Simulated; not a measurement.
Results of LDA (PAW) for CaTiO3 (Pnma, No. 62).

Numerical settings: plane-wave cutoff 520 eV, 6×6×6 k mesh, Fermi–Dirac smearing 0.01 eV, no spin polarisation, scalar-relativistic PAW data made under PBE.

A third-order Birch–Murnaghan fit to the energies gives V0 = 10.680 Å³/atom, B0 = 202 GPa, B′ = 4.2.

| V (Å³/atom) | P (GPa) |
|---|---|
| 10.253 | (withheld) |
| 10.467 | 4.25 |
| 10.680 | 0.00 |
| 10.894 | (withheld) |
| 11.107 | -7.29 |

### Question
Estimate the withheld pressures from this fit; the answers are the runs' own values.

### Answer

- 10.253, P (GPa): 8.98
- 10.894, P (GPa): -3.84

The formula P = (3/2) B0 (x^(7/3) − x^(5/3)) [1 + (3/4)(B′ − 4)(x^(2/3) − 1)] with x = V0/V meets the computed pressures within 0.01 GPa when these rounded values are put in.

Shape and atoms are relaxed at each volume.

Note: the relaxation could not lower the start's symmetry, so the cell can be a saddle point above a distorted one.

Computed values are for the static lattice.
